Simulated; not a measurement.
Start of a relaxation of TaSe2 on TiS2 (TiS2 octahedral (1T); TaSe2 trigonal-prismatic (1H); facing Se atop S, which symmetry holds and which is mostly a maximum against sliding; layers strained to one cell):

```
CELL_PARAMETERS angstrom
      3.37198     0.00000     0.00000
     -1.68599     2.92022     0.00000
      0.00000     0.00000    27.32000
ATOMIC_POSITIONS crystal
  S  0.66667 0.33333 0.32943
  Ti 0.00000 0.00000 0.38177
  S  0.33333 0.66667 0.43411
  Se 0.33333 0.66667 0.54758
  Ta 0.00000 0.00000 0.60908
  Se 0.33333 0.66667 0.67057
```

The numbers are results of PBE+D3(BJ) (plane waves to 420 eV, PAW), not measurements. Spin–orbit coupling is left out; the runs are not spin-polarised. Its k-point mesh 15×15×1, Fermi–Dirac width 0.05 eV. A dipole correction is on.

Held fixed: the whole cell; free forces relaxed under 0.012 eV/Å.

Task: What does it relax into, and how much energy is released?

Result: The energy falls by 0.024 eV, and the end has space group P3m1, which the start had and the run cannot lower; the largest move of an atom within the cell is 0.132 Å (Se6).

```
CELL_PARAMETERS angstrom
      3.37198     0.00000     0.00000
     -1.68599     2.92022     0.00000
      0.00000     0.00000    27.32000
ATOMIC_POSITIONS crystal
  S  0.66667 0.33333 0.32559
  Ti 0.00000 0.00000 0.37793
  S  0.33333 0.66667 0.42997
  Se 0.33333 0.66667 0.55090
  Ta 0.00000 0.00000 0.61275
  Se 0.33333 0.66667 0.67540
```
